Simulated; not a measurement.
orthorhombic CsPbBr3: the defect Pb vacancy + Br vacancy (V_Pb+V_Br)

Calculation: PBE, PAW (plane waves to 420 eV). The supercell holds 80 host sites (2×1×2 repeats of a cell of 20 atoms), with a 1×2×1 shifted k-point sampling for the final energies. Sites at the start: the Pb site; Br(1) 3.04 Å away. Finite-size correction: monopole term and site-potential alignment. Dielectric constants: PBE linear response of the host. Host gap at this level: 2.13 eV. A cell of this size leaves errors of a few tenths of an eV.  Spin–orbit coupling is left out, which matters for these heavy elements. Each state is the lowest found from its start.

The name describes the start.

Charges with a result: 0, −1. Others weren't obtained, and one of them could lie lower, also by skipping a charge.

```json
[
 {"charge": "0*", "moment (μB)": "quenched", "point group": "–", "largest move off a lattice site (Å)": "0.35", "image correction with alignment (eV)": "–", "above the lowest spin state (eV)": "0.00"},
 {"charge": "0*", "moment (μB)": "quenched", "point group": "–", "largest move off a lattice site (Å)": "0.35", "image correction with alignment (eV)": "–", "above the lowest spin state (eV)": "0.00"},
 {"charge": "−1", "moment (μB)": "0.0", "point group": "C1", "largest move off a lattice site (Å)": "0.37", "image correction with alignment (eV)": "0.24", "above the lowest spin state (eV)": "0.00"},
 {"charge": "−1", "moment (μB)": "not spin-polarised", "point group": "C1", "largest move off a lattice site (Å)": "0.37", "image correction with alignment (eV)": "0.24", "above the lowest spin state (eV)": "0.00"}
]
```

* At this level the carrier isn't localised at the defect: at charge 0 holes occupy the valence band. Such a state is shallow or no state of the defect, and this cell gives it no level.

Point groups are those of the whole cell at tolerances of 0.03 and 0.1 Å ("near" where only the looser one holds); none is given for unsettled states.

Starting moments that weren't kept: charge 0 began with 3 μB and ended with 0.0; charge 0 began with 1 μB and ended with 0.0; charge −1 began with 2 μB and ended with 0.0.

Flagged in the runs: a host whose relaxation on this sampling wasn't shown to rest, a strain field that reaches the edge of the cell.

All states together cost around 3 core-hours (rough).
